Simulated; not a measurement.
```cif
data_C8
_chemical_formula_sum 'C8'
_space_group_name_H-M_alt 'Fd-3m :1'
_space_group_IT_number 227
_space_group_name_Hall 'F 4d 2 3 -1d'
_cell_length_a 3.55381
_cell_length_b 3.55381
_cell_length_c 3.55381
_cell_angle_alpha 90.000
_cell_angle_beta 90.000
_cell_angle_gamma 90.000
loop_
_atom_site_label
_atom_site_type_symbol
_atom_site_symmetry_multiplicity
_atom_site_Wyckoff_symbol
_atom_site_fract_x
_atom_site_fract_y
_atom_site_fract_z
_atom_site_occupancy
C1 C 8 b 0.50000 0.50000 0.50000 1
```
(The calculation used a cell of 2 atoms; values per cell refer to that cell.)

Question: By how much do the lattice constants and the volume change from 300 K to 525 K (quasi-harmonic lattice dynamics, PBEsol functional, plane-wave PAW), and how far does the bulk modulus soften?

Answer: a by 0.05 %, the volume by 0.14 %; B_T goes from 438 to 435 GPa. Whether this phase is the stable one at each condition was not tested.

The PAW data sets were generated under PBE and serve the other functionals too.
